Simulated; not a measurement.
Electronic density of states of amorphous Ge12N12Te36, density 5.96 g/cm³, on a 2×2×2 Γ-centred mesh with a Gaussian width of 0.1 eV; energies count from the Fermi level. Cell and mesh are small, so fine structure isn't converged. Calculation: PBE-D3(BJ), scalar-relativistic without spin-orbit coupling, PAW (unnamed code default set, large-core Te) (plane waves to 420 eV). Sampling: a 2×2×2 Γ-centred mesh; Fermi-Dirac width 0.05 eV; no spin polarisation. The levels at the Fermi energy are partly filled, so this cell has no gap there.

The cell was made by melting and quenching with the CHGNet potential and then relaxed with DFT. N atoms were pushed apart under 1.9 Å during the dynamics, to hinder bonds among them. The hot cell started wider than the set density and was brought back towards it in steps. It is the lowest in DFT energy of 3 quenches. It is a model cell: composition and starting density were chosen by hand, and all elements were melted together. The geometry includes D3(BJ) dispersion. Its density started from a set value of 5.63 and ended at 5.96 g/cm³. The simulated quench (nominally 150 K/ps over its main leg) is rapid and tends to freeze in more defects than a deposited or slowly cooled glass has. Values belong to this one cell and scatter from quench to quench. Volume and shape were free in the relaxation. On a 2×2×2 Γ-centred mesh force components of up to 0.24 eV/Å stay, since the relaxation ran on one k-point at (1/4, 1/4, 1/4).

(E - EF (eV), states/(eV atom)): (-12.00, 0.39); (-11.90, 0.35); (-11.80, 0.30); (-11.70, 0.38); (-11.60, 0.42); (-11.50, 0.34); (-11.40, 0.31); (-11.30, 0.32); (-11.20, 0.36); (-11.10, 0.34); (-11.00, 0.31); (-10.90, 0.37); (-10.80, 0.38); (-10.70, 0.33); (-10.60, 0.30); (-10.50, 0.30); (-10.40, 0.28); (-10.30, 0.32); (-10.20, 0.36); (-10.10, 0.33); (-10.00, 0.27); (-9.90, 0.23); (-9.80, 0.28); (-9.70, 0.29); (-9.60, 0.24); (-9.50, 0.19); (-9.40, 0.13); (-9.30, 0.07); (-9.20, 0.05); (-9.10, 0.14); (-9.00, 0.14); (-8.90, 0.13); (-8.80, 0.31); (-8.70, 0.39); (-8.60, 0.19); (-8.50, 0.11); (-8.40, 0.19); (-8.30, 0.20); (-8.20, 0.12); (-8.10, 0.09); (-8.00, 0.09); (-7.90, 0.04); (-7.80, 0.05); (-7.70, 0.15); (-7.60, 0.18); (-7.50, 0.10); (-7.40, 0.03); (-7.30, 0.09); (-7.20, 0.16); (-7.10, 0.22); (-7.00, 0.14); (-6.90, 0.03); (-6.80, 0.02); (-6.70, 0.11); (-6.60, 0.22); (-6.50, 0.18); (-6.40, 0.17); (-6.30, 0.25); (-6.20, 0.31); (-6.10, 0.29); (-6.00, 0.22); (-5.90, 0.26); (-5.80, 0.38); (-5.70, 0.40); (-5.60, 0.30); (-5.50, 0.34); (-5.40, 0.45); (-5.30, 0.48); (-5.20, 0.45); (-5.10, 0.50); (-5.00, 0.48); (-4.90, 0.48); (-4.80, 0.55); (-4.70, 0.59); (-4.60, 0.60); (-4.50, 0.60); (-4.40, 0.67); (-4.30, 0.69); (-4.20, 0.65); (-4.10, 0.66); (-4.00, 0.63); (-3.90, 0.59); (-3.80, 0.64); (-3.70, 0.68); (-3.60, 0.63); (-3.50, 0.55); (-3.40, 0.54); (-3.30, 0.54); (-3.20, 0.51); (-3.10, 0.51); (-3.00, 0.58); (-2.90, 0.68); (-2.80, 0.67); (-2.70, 0.60); (-2.60, 0.61); (-2.50, 0.59); (-2.40, 0.61); (-2.30, 0.63); (-2.20, 0.61); (-2.10, 0.67); (-2.00, 0.70); (-1.90, 0.69); (-1.80, 0.69); (-1.70, 0.68); (-1.60, 0.67); (-1.50, 0.63); (-1.40, 0.66); (-1.30, 0.68); (-1.20, 0.64); (-1.10, 0.60); (-1.00, 0.57); (-0.90, 0.56); (-0.80, 0.55); (-0.70, 0.53); (-0.60, 0.53); (-0.50, 0.48); (-0.40, 0.35); (-0.30, 0.26); (-0.20, 0.16); (-0.10, 0.18); (0.00, 0.29); (0.10, 0.26); (0.20, 0.21); (0.30, 0.20); (0.40, 0.28); (0.50, 0.39); (0.60, 0.45); (0.70, 0.49); (0.80, 0.49); (0.90, 0.44); (1.00, 0.45); (1.10, 0.52); (1.20, 0.51); (1.30, 0.52); (1.40, 0.53); (1.50, 0.54); (1.60, 0.56); (1.70, 0.61); (1.80, 0.68); (1.90, 0.64); (2.00, 0.58); (2.10, 0.55); (2.20, 0.47); (2.30, 0.46)
